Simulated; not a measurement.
Start of a relaxation of (Ti,Sn)O2 alloy cell SnTi7O16 (anatase start), prepared with a machine-learned potential:

```yaml
crystal:
  lattice:
    - [1.92009, -1.92009, -4.87952]
    - [-7.68045, 0.00014, -0.00009]
    - [-0.00014, 7.68045, -0.00009]
  atoms:
    - { symbol: Ti, position: [0.00000, 0.50654, 0.99345] }
    - { symbol: Ti, position: [0.98402, 0.99264, 0.99470] }
    - { symbol: Ti, position: [0.01598, 0.50530, 0.50736] }
    - { symbol: Ti, position: [0.00000, 0.99867, 0.50133] }
    - { symbol: Sn, position: [0.50000, 0.37333, 0.12667] }
    - { symbol: Ti, position: [0.50286, 0.87715, 0.12781] }
    - { symbol: Ti, position: [0.49714, 0.37219, 0.62285] }
    - { symbol: Ti, position: [0.50000, 0.87742, 0.62258] }
    - { symbol: O, position: [0.07301, 0.26576, 0.01755] }
    - { symbol: O, position: [0.07262, 0.76945, 0.01757] }
    - { symbol: O, position: [0.09469, 0.27184, 0.52414] }
    - { symbol: O, position: [0.08983, 0.77418, 0.52309] }
    - { symbol: O, position: [0.59361, 0.39963, 0.88963] }
    - { symbol: O, position: [0.58576, 0.89455, 0.89515] }
    - { symbol: O, position: [0.59521, 0.39904, 0.40883] }
    - { symbol: O, position: [0.58722, 0.89642, 0.39813] }
    - { symbol: O, position: [0.41278, 0.10186, 0.60358] }
    - { symbol: O, position: [0.41424, 0.60485, 0.60545] }
    - { symbol: O, position: [0.40479, 0.09117, 0.10096] }
    - { symbol: O, position: [0.40639, 0.61037, 0.10037] }
    - { symbol: O, position: [0.92699, 0.48245, 0.23424] }
    - { symbol: O, position: [0.90531, 0.97586, 0.22816] }
    - { symbol: O, position: [0.92738, 0.48243, 0.73055] }
    - { symbol: O, position: [0.91017, 0.97691, 0.72582] }
```

Computed with PBE (plane waves to 420 eV, PAW). Scalar-relativistic, without spin–orbit coupling; the runs are not spin-polarised. Its k-point mesh 5×3×3, Fermi–Dirac width 0.01 eV.

Held fixed: nothing of the cell; free forces relaxed under 0.03 eV/Å.

### Question
What does it relax into, and how much energy is released?

### Answer
The energy falls by 0.032 eV, and the end has space group C2, which the start had and the run cannot lower.

```yaml
crystal:
  lattice:
    - [1.90509, -1.90509, -4.93744]
    - [-7.64227, -0.00118, -0.00817]
    - [0.00118, 7.64227, -0.00817]
  atoms:
    - { symbol: Ti, position: [0.00000, 0.50733, 0.99267] }
    - { symbol: Ti, position: [0.98615, 0.99465, 0.99507] }
    - { symbol: Ti, position: [0.01385, 0.50493, 0.50535] }
    - { symbol: Ti, position: [0.00000, 0.99890, 0.50110] }
    - { symbol: Sn, position: [0.50000, 0.37317, 0.12683] }
    - { symbol: Ti, position: [0.50428, 0.87723, 0.12854] }
    - { symbol: Ti, position: [0.49572, 0.37146, 0.62277] }
    - { symbol: Ti, position: [0.50000, 0.87641, 0.62359] }
    - { symbol: O, position: [0.07888, 0.26747, 0.01836] }
    - { symbol: O, position: [0.08034, 0.77163, 0.01878] }
    - { symbol: O, position: [0.09561, 0.27207, 0.52441] }
    - { symbol: O, position: [0.09220, 0.77481, 0.52357] }
    - { symbol: O, position: [0.59804, 0.39858, 0.89078] }
    - { symbol: O, position: [0.58876, 0.89720, 0.89638] }
    - { symbol: O, position: [0.60082, 0.39865, 0.41045] }
    - { symbol: O, position: [0.59048, 0.89753, 0.39929] }
    - { symbol: O, position: [0.40952, 0.10071, 0.60247] }
    - { symbol: O, position: [0.41124, 0.60362, 0.60280] }
    - { symbol: O, position: [0.39918, 0.08955, 0.10135] }
    - { symbol: O, position: [0.40196, 0.60922, 0.10142] }
    - { symbol: O, position: [0.92112, 0.48164, 0.23253] }
    - { symbol: O, position: [0.90439, 0.97559, 0.22793] }
    - { symbol: O, position: [0.91966, 0.48122, 0.72837] }
    - { symbol: O, position: [0.90780, 0.97643, 0.72519] }
```
